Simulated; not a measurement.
This concerns the formation energy of IrO2 (rutile, P4₂/mnm) from the elements. Reaction: Ir (fcc) + O2 (gas) → IrO2 (rutile). Negative: the products are lower in energy. The value is per atom of the solid.

IrO2 (rutile, P4₂/mnm), 6 atoms in the cell; metallic (partly filled levels) with PBE; spin state with PBE: run without spin. Conventional cell: a = 4.529 Å, b = 4.529 Å, c = 3.180 Å, α = 90.00°, β = 90.00°, γ = 90.00°.

Method: PAW, neutral cells at 0 K with nuclei at rest, on structures from PBE. The program runs with its PAW set soft_1. Other levels take these structures. The lattices are those relaxed with PBE, so at other levels the solids can be strained, which adds to the spread. A dispersion term (D3(BJ), or D4 for r2SCAN) was computed beside these levels and is taken off wherever the name lacks it. Space groups of crystals are read within 0.01 Å. Spin-orbit coupling is left out. No Hubbard U is applied.

Measured enthalpy at 298 K, from tabulated formation enthalpies: -0.84 eV/atom (as tabulated in Friedrich and co-workers, 2018, arXiv:1811.08952, where sources disagree). It holds thermal and zero-point parts that the computed values lack, which would shift all levels alike, taken here as about 0.04 eV/atom at most.

Q: How far does each level (PBE, LDA, PBEsol, RPBE, r2SCAN) fall from the measured value, and which comes closest?

A: 
```
Functional  computed (eV/atom)  computed less measured
----------  ------------------  ----------------------
PBEsol                   -0.88                   -0.04
PBE                      -0.79                    0.05
r2SCAN                   -0.94                   -0.10
RPBE                     -0.61                    0.23
LDA                      -1.15                   -0.31
```

PBEsol comes closest as the numbers stand, but a common shift within 0.04 eV/atom could hand that to PBE; LDA misses by 0.31 eV/atom.
